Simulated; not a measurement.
Energy of hypothetical cuprite-type Mg2Si (space group No. 224) less that of antifluorite Mg2Si, by level of theory

No measured value is used here.

```tsv
level (code)	value (meV/atom)
PBE	577
PBEsol	629
PBE-D3(BJ)	___
```

Question: What belongs in the gaps?

Answer: 
- PBE-D3(BJ), value (meV/atom): 685

Each level is taken at its own relaxed cell. The program's density-functional and Hartree–Fock values are scalar-relativistic unless marked +SOC, with PAW data made under PBE.
